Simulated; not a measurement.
Surface energy of the (211) surface of rock-salt NbN (a high-symmetry phase, unstable at 0 K and held by its symmetry) in its 1x1 cell (cut with top plane N + Nb, bottom plane N + Nb), outermost plane spacing 0.90 Å in the ideal cut, worked from total energies, which count from the potentials' own zero.

Method: PBE (plane waves to 420 eV, PAW).

Set-up: 24 atoms, N12Nb12, 9.9 Å thick at the start (thin: gaps and levels are the slab's own); mesh 12x5x1; 0.1 eV smearing; dipole correction on; all atoms relaxed, and even those in the middle of the slab left their rock-salt sites, while the bulk cell stays ideal rock salt; held to the start's symmetry, so lower structures may exist; no spin, no spin-orbit, no U.

```csv
quantity,value
"slab, N12Nb12",-59253.6290 eV
"bulk cell, NNb, on the slab's in-plane mesh",-4938.2120 eV
area of one face,23.944 Å²
```

Question: What surface energy follows, as the mean over the slab's two faces?

Answer: the slab holds N = 12 bulk cells, so E(slab) − N·E(bulk) = 4.915 eV. Divided by 2A = 47.89 Å² this is 102.6 meV/Å², and with 1 eV/Å² = 16.02 J/m², γ = 1.64 J/m². This is an effective value for this thin slab, not a converged surface energy: the unstable rock-salt interior can also gain energy by distorting, which lowers γ by an amount that depends on the slab's thickness.
